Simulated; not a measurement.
# One structure in several materials: (10-10) film, 5 layers, bare

Computed with PBE (plane waves to 420 eV, PAW).

Model cells with vacuum, each cut from its own PBE crystal and relaxed in the symmetry of the start; in-plane lattice held, smallest surface cell. Spin was allowed only where a name says so.

No spin-orbit coupling.

```json
[
 {"material": "ZnS (wurtzite, the less common polytype)", "gap (eV)": "(withheld)"},
 {"material": "SiC (wurtzite, 2H)", "gap (eV)": "1.50"},
 {"material": "ZnO (wurtzite)", "gap (eV)": "0.84"},
 {"material": "GaN (wurtzite)", "gap (eV)": "(withheld)"},
 {"material": "AlN (wurtzite)", "gap (eV)": "2.69"},
 {"material": "BN (wurtzite, the less common polytype)", "gap (eV)": "3.84"}
]
```

Q: Complete the blanks.

A: 
- ZnS (wurtzite, the less common polytype), gap (eV): 2.16
- GaN (wurtzite), gap (eV): 1.48
